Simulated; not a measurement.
The reference is TiC in the rock salt structure (space group Fm-3m, No. 225; a = 4.3331 Å; relaxed with 0.1 eV smearing). Axes: x, y, z lie along the cube axes.

Computed with PBE, no SOC.

For the base:

| Property | Value |
|---|---|
| Band gap | zero |
| Volume per atom | 10.17 Å³ |

Modification: biaxial strain −2.00 %, plane normal [001], relaxed out of plane (Cartesian); in-plane vectors clamped, the third vector and the atoms free.

Question: Predict the new band gap.

Answer: The band gap is still zero.

Question: What does the calculation give for the in-plane stress after the change?

Answer: The mean in-plane stress (compression positive) is +12.9 GPa.

Question: What does the calculation give for the volume per atom after the change?

Answer: The volume per atom decreases by 0.31 Å³, from 10.17 Å³ to 9.86 Å³.

Stability against distortions was not tested. The final runs are not spin-polarised.
